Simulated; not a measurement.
Consider NbC in the rock salt structure (space group Fm-3m, No. 225; a = 4.4822 Å; relaxed with 0.1 eV smearing). Axes: x, y, z lie along the cube axes.

Method: r2SCAN (PAW; 500 eV plane waves; scalar-relativistic without spin-orbit coupling).

The change: the cell is compressed by 3.71 % along z with no lateral relaxation; the atoms relax in the strained cell.

### Question
Predict the stress tensor and what it implies for the stiffness.

### Answer
Stress of the strained cell less that of the base (GPa, compression positive):
```
    5.3     0.0     0.0
    0.0     5.3     0.0
    0.0     0.0    30.6
```

Then −Δσ_ii/ε with ε = -0.0371 gives secant stiffness values (nonlinear terms included at this strain): C33 ≈ 826 GPa, C13 ≈ 142 GPa and C23 ≈ 142 GPa.

As a check, the harmonic strain energy −½ V₀ Δσ:ε is 40 meV/atom; the computed energy rise is 37 meV/atom.

Whether these cells are dynamically stable was not tested. The final runs are not spin-polarised.
